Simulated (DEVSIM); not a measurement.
Device: TaN/Ta2O5/p-Ge capacitor, at 400 K.

```csv
layer (left to right),material,thickness (nm),Na (cm⁻³)
1,Ta2O5,15.0,-
2,Ge,2500,5.5e16
```

Metal gate on the left, work function 4.4 eV. Fixed charge at the semiconductor interface -1.8e10 cm⁻² (in units of +e); interface traps 2.5e10 cm⁻² eV⁻¹, uniform in energy, neutral level at 0.5 of the gap above the valence band.

This is a model device: material constants are rounded textbook-type values typed into the input, and sizes, dopings and lifetimes were drawn at random. Values at 300 K; Nc and Nv go as T^1.5, mobilities as T to minus their exponent, the gap by Varshni's rule with the affinity fixed.

```
parameter         Ta2O5        Ge
----------------  -----  --------
gap (eV)            4.4     0.664
affinity (eV)       3.3         4
permittivity         24        16
Nc (cm⁻³)             -   1.04e19
Nv (cm⁻³)             -      6e18
Varshni α (eV/K)      -  0.000477
Varshni β (K)         -       235
```

Model (solved in DEVSIM): 1D Poisson equation in equilibrium, Boltzmann statistics, complete ionisation; no quantum confinement or tunnelling. Metal contacts follow the ideal Schottky-Mott rule: no Fermi-level pinning, no interface dipoles.

Problem. Tabulate band edges, carrier densities and field at 0.2 V on the gate.

Solution. Energies count from the Fermi level of the right contact; mesh points crowd at the junctions.

```tsv
x (μm)	Ec (eV)	Ev (eV)	n (cm⁻³)	p (cm⁻³)	field (V/cm)
0.000	0.900	-3.500	< 1e2	< 1e2	32000
0.001359	0.904	-3.496	< 1e2	< 1e2	32000
0.003904	0.913	-3.487	< 1e2	< 1e2	32000
0.008682	0.928	-3.472	< 1e2	< 1e2	32000
0.01329	0.943	-3.457	< 1e2	< 1e2	32000
0.01482	0.948	-3.452	< 1e2	< 1e2	32000
0.01597	0.253	-0.371	1.0e16	1.9e14	46000
0.02015	0.271	-0.353	6.1e15	3.3e14	43000
0.02807	0.303	-0.321	2.4e15	8.3e14	37000
0.04486	0.357	-0.267	5.1e14	4.0e15	27000
0.08378	0.424	-0.200	7.3e13	2.8e16	9100
0.2206	0.447	-0.177	3.7e13	5.5e16	34
0.4799	0.447	-0.177	3.7e13	5.5e16	≈ 0
1.030	0.447	-0.177	3.7e13	5.5e16	≈ 0
1.980	0.447	-0.177	3.7e13	5.5e16	≈ 0
2.278	0.447	-0.177	3.7e13	5.5e16	≈ 0
2.407	0.447	-0.177	3.7e13	5.5e16	≈ 0
2.468	0.447	-0.177	3.7e13	5.5e16	≈ 0
2.500	0.447	-0.177	3.7e13	5.5e16	≈ 0
2.509	0.447	-0.177	3.7e13	5.5e16	≈ 0
2.513	0.447	-0.177	3.7e13	5.5e16	≈ 0
2.515	0.447	-0.177	3.7e13	5.5e16	≈ 0
```
